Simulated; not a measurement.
## MoSeS (P-6m2, No. 187, 12 atoms in the cell; start mp-1027580): band gap by level of theory

No measured value is used here.

```tsv
level (code)	value (eV)
LDA	0.65
PBEsol	0.66
PBEsol+SOC	0.65 (indirect)
r²SCAN	0.72
r²SCAN+SOC	0.70 (indirect)
```

Computed values are for a static lattice. Levels without +SOC have no spin–orbit coupling; where heavier elements are present it shifts gaps, mostly down, and can invert bands. The crystal itself was run without spin with LDA, PBEsol, r²SCAN; a magnetic state was not tried in these runs. PBEsol+SOC, r²SCAN+SOC: the gap is read on the k mesh or supercell of the run alone and can be too large. Values are at the PBE-D3(BJ) cell. Cutoffs differ between the levels. The program's density-functional and Hartree–Fock values are scalar-relativistic unless marked +SOC, with PAW data made under PBE.

A start named mp-… is a Materials Project structure, which need not be a measured phase.

The program is a first-principles code.
